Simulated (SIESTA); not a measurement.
Worked example: self-consistent single point of As (R-3m, 2 atoms in the cell) in SIESTA.

Level of theory: GGA PBE with spin-orbit coupling, numerical atomic orbitals TZP, PseudoDojo PBE fully relativistic norm-conserving potentials (rewritten from UPF to PSML) run with SIESTA.

```
CELL_PARAMETERS angstrom
      1.87741     1.08392     3.70434
     -1.87741     1.08392     3.70434
      0.00000    -2.16785     3.70434
ATOMIC_POSITIONS crystal
  As 0.22443 0.22443 0.22443
  As 0.77557 0.77557 0.77557
```

Reference input (self-consistent single point, DFT, GGA PBE, numerical atomic orbitals TZP, PseudoDojo PBE standard norm-conserving potentials (rewritten from UPF to PSML)): XC.functional = GGA; XC.authors = PBE; potentials = PseudoDojo PBE standard; PAO.BasisSize = TZP; PAO.EnergyShift = 0.005 Ry; MeshCutoff = 350 Ry; kgrid.MonkhorstPack = 11 11 11; OccupationFunction = FD; ElectronicTemperature = 1160.45 K; MaxSCFIterations = 150; SCF.Mixer.Method = Pulay; SCF.Mixer.Weight = 0.25. This run's input differs from it in these lines:

```diff
@@ -1,2 +1,2 @@
-# files in the folder: As.psml (PseudoDojo PBE standard)
+# files in the folder: As.psml (PseudoDojo PBE fully relativistic)
 SystemName  As
@@ -33,2 +33,7 @@
 ElectronicTemperature        1160.45 K
+Spin                         spin-orbit
+%block DM.InitSpin
+  1 0.00 0.00 0.00
+  2 0.00 0.00 0.00
+%endblock DM.InitSpin
```

Log, with long lists cut:

```
        iscf     Eharris(eV)        E_KS(eV)     FreeEng(eV)     dDmax    Ef(eV) dHmax(eV)
   scf:    1    -5768.746055    -5769.445044    -5769.452421  0.337860 -3.428224  1.282414
     spin moment: {S} , |S| = {   -0.00000   -0.00000   -0.00000 }     0.00000
   scf:    2    -5769.534905    -5769.493362    -5769.501061  0.008032 -3.479896  0.844370
     spin moment: {S} , |S| = {    0.00000   -0.00000    0.00000 }     0.00000
   scf:    3    -5769.528227    -5769.517038    -5769.525135  0.011068 -3.558267  0.154136
     spin moment: {S} , |S| = {   -0.00000    0.00000   -0.00000 }     0.00000
   scf:    4    -5769.517991    -5769.517607    -5769.525569  0.006075 -3.561498  0.007346
     spin moment: {S} , |S| = {   -0.00000    0.00000    0.00000 }     0.00000
   scf:    5    -5769.517153    -5769.517433    -5769.525467  0.002568 -3.552310  0.032260
     spin moment: {S} , |S| = {    0.00000   -0.00000   -0.00000 }     0.00000
   scf:    6    -5769.517761    -5769.517603    -5769.525579  0.001967 -3.555971  0.000671
     spin moment: {S} , |S| = {   -0.00000   -0.00000    0.00000 }     0.00000
   scf:    7    -5769.517608    -5769.517605    -5769.525579  0.000043 -3.556050  0.000023
     spin moment: {S} , |S| = {   -0.00000    0.00000    0.00000 }     0.00000
SCF Convergence by DM+H criterion
max |DM_out - DM_in|         :     0.0000431002
max |H_out - H_in|      (eV) :     0.0000226795
SCF cycle converged after 7 iterations

Using DM_out to compute the final energy and forces

siesta: E_KS(eV) =            -5769.5176

siesta: E_KS - E_eggbox =     -5769.5176

siesta: Atomic forces (eV/Ang):
     1    0.000000    0.000001    0.939301
     2    0.000000   -0.000001   -0.939301
   Tot    0.000000   -0.000000    0.000000
   Max    0.939301
   Res    0.542306    sqrt( Sum f_i^2 / 3N )
   Max    0.939301    constrained

Stress tensor Voigt[x,y,z,yz,xz,xy] (kbar):      -67.48      -67.48      -37.44       -0.00        0.00       -0.00
(Free)E + p*V (eV/cell)    -5767.9032
Target enthalpy (eV/cell)    -5769.5256

siesta: Program's energy decomposition (eV):
siesta: Enl(+so)=     -2843.487072
   [... lines left out ...]
siesta: FreeEng =     -5769.525579
siesta: Cell volume =         45.229241 Ang**3
siesta:          57.46952558        125.40057571  kBar
   [... lines left out ...]

Total              30.00000   0.00000     -0.000   0.000  -0.000

Mulliken Atomic Populations:
Atom #   charge [q] valence [e]           S      Sx [e]      Sy [e]      Sz [e]  Species
     1    -0.000000   15.000000    0.000000   -0.000000    0.000000   -0.000000  As
     2     0.000000   15.000000    0.000000    0.000000   -0.000000    0.000000  As
 Total    -0.000000                0.000000   -0.000000    0.000000   -0.000000
```

The run converged in 7 iterations. Against the reference run the pressure goes from 5.60 to 5.75 GPa and the largest force moves little (0.931 to 0.939 eV/Å).

The starting cell comes from a database of computed structures (which also holds hypothetical and non-ambient phases and stackings), without a prior relaxation at this level. Values carry the incompleteness of an atom-centred basis. With a pressure of about 6 GPa the cell is away from its equilibrium volume at this level.

Cost on one core of a shared machine: roughly 4 min.
